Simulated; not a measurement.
Step 2 of the relaxation of W vacancy + Os on the W site in bcc W, charge 0: positions (Å) and forces (eV/Å). These are PBE, PAW (plane waves to 420 eV) values and carry that method's errors. 4×4×4 shifted k-points, no spin polarisation. The relaxation began from host sites. No random moves were made, so the site's symmetry is held.

```
53
Lattice="9.5529 0.0000 0.0000 0.0000 9.5529 0.0000 0.0000 0.0000 9.5529" Properties=species:S:1:pos:R:3:forces:R:3 pbc="T T T"
Os     1.6007     1.6007     1.6007    0.1280    0.1280    0.1280
W      0.0120     0.0120     3.0671   -0.0623   -0.0623    1.5625
W      1.5797     1.5797     4.7322    0.1336    0.1336    0.6618
W      0.0031     0.0031     6.4530   -0.0268   -0.0268   -1.1574
W      1.5084     1.5084     8.0721    0.9415    0.9415   -1.1680
W      0.0120     3.0671     0.0120   -0.0623    1.5625   -0.0623
W      1.5797     4.7322     1.5797    0.1336    0.6618    0.1336
W     -0.0309     3.1537     3.1537    0.2555    0.4235    0.4235
W      1.5616     4.7623     4.7623    0.3242    0.2288    0.2288
W      0.0048     3.1354     6.3986   -0.1001    0.5783   -0.3936
W      1.5646     4.7565     7.9933    0.2738    0.1875   -0.4140
W      0.0031     6.4530     0.0031   -0.0268   -1.1574   -0.0268
W      1.5084     8.0721     1.5084    0.9415   -1.1680    0.9415
W      0.0048     6.3986     3.1354   -0.1001   -0.3936    0.5783
W      1.5646     7.9933     4.7565    0.2738   -0.4140    0.1875
W     -0.0029     6.4056     6.4056   -0.0164   -0.4710   -0.4710
W      1.5324     8.0470     8.0470    0.7711   -1.1470   -1.1470
W      3.0671     0.0120     0.0120    1.5625   -0.0623   -0.0623
W      4.7322     1.5797     1.5797    0.6618    0.1336    0.1336
W      3.1537    -0.0309     3.1537    0.4235    0.2555    0.4235
W      4.7623     1.5616     4.7623    0.2288    0.3242    0.2288
W      3.1354     0.0048     6.3986    0.5783   -0.1001   -0.3936
W      4.7565     1.5646     7.9933    0.1875    0.2738   -0.4140
W      3.1537     3.1537    -0.0309    0.4235    0.4235    0.2555
W      4.7623     4.7623     1.5616    0.2288    0.2288    0.3242
W      3.1578     3.1578     3.1578    0.4181    0.4181    0.4181
W      4.7923     4.7923     4.7923   -0.0870   -0.0870   -0.0870
W      3.1348     3.1348     6.4015    0.5904    0.5904   -0.5152
W      4.7845     4.7845     7.9840   -0.0444   -0.0444   -0.2984
W      3.1354     6.3986     0.0048    0.5783   -0.3936   -0.1001
W      4.7565     7.9933     1.5646    0.1875   -0.4140    0.2738
W      3.1348     6.4015     3.1348    0.5904   -0.5152    0.5904
W      4.7845     7.9840     4.7845   -0.0444   -0.2984   -0.0444
W      3.1306     6.4032     6.4032    0.6184   -0.4419   -0.4419
W      4.7659     7.9894     7.9894    0.0618   -0.2963   -0.2963
W      6.4530     0.0031     0.0031   -1.1574   -0.0268   -0.0268
W      8.0721     1.5084     1.5084   -1.1680    0.9415    0.9415
W      6.3986     0.0048     3.1354   -0.3936   -0.1001    0.5783
W      7.9933     1.5646     4.7565   -0.4140    0.2738    0.1875
W      6.4056    -0.0029     6.4056   -0.4710   -0.0164   -0.4710
W      8.0470     1.5324     8.0470   -1.1470    0.7711   -1.1470
W      6.3986     3.1354     0.0048   -0.3936    0.5783   -0.1001
W      7.9933     4.7565     1.5646   -0.4140    0.1875    0.2738
W      6.4015     3.1348     3.1348   -0.5152    0.5904    0.5904
W      7.9840     4.7845     4.7845   -0.2984   -0.0444   -0.0444
W      6.4032     3.1306     6.4032   -0.4419    0.6184   -0.4419
W      7.9894     4.7659     7.9894   -0.2963    0.0618   -0.2963
W      6.4056     6.4056    -0.0029   -0.4710   -0.4710   -0.0164
W      8.0470     8.0470     1.5324   -1.1470   -1.1470    0.7711
W      6.4032     6.4032     3.1306   -0.4419   -0.4419    0.6184
W      7.9894     7.9894     4.7659   -0.2963   -0.2963    0.0618
W      6.4097     6.4097     6.4097   -0.4826   -0.4826   -0.4826
W      8.0386     8.0386     8.0386   -0.9962   -0.9962   -0.9962
```

The cell's energy here lies 1.59 eV above the relaxed end, reached after 5 steps.
